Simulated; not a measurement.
## O on the 1x1 (110) surface of bcc W, one in a 1x1 cell, started at the site 'hollow W-W-W'

Calculation: PBE (plane waves to 420 eV, PAW).

Model: 5-atom slab, 6.6 Å thick at the start under the adsorbate (thin: gaps and levels are the slab's own), 12x12x1 mesh, Fermi-Dirac 0.1 eV, dipole correction, 2 atoms held, the rest relaxed; symmetry of the start imposed; no spin, no spin-orbit, no U, no dispersion correction. At the end it is bonded to 3 W. In PBE it is, or lies within 0.03 eV of, the lowest of the starts that converged.

```json
{
  "adsorption energy against ½ O2(g)": "-3.88 eV",
  "work_function_of_the_top_face": "6.32 eV",
  "change_of_the_work_function": "1.50 eV",
  "change_of_the_step_from_the_bottom_to_the_top_vacuum_level_against_the_clean_slab": "1.53 eV",
  "energy_released_by_relaxation": "1.50 eV",
  "height of the binding atom over the mean of the host atoms within 0.3 Å of the top one": "2.264 bohr",
  "shortest_distance_from_the_binding_atom_to_each_of_the_top_three_W_layers": "2.01 Å, 3.49 Å, 5.95 Å",
  "largest_move_of_a_host_atom": "0.13 Å",
  "cost": "roughly 40 core-seconds"
}
```

A negative adsorption energy means that the adsorbate is more stable on the surface than in its reference.
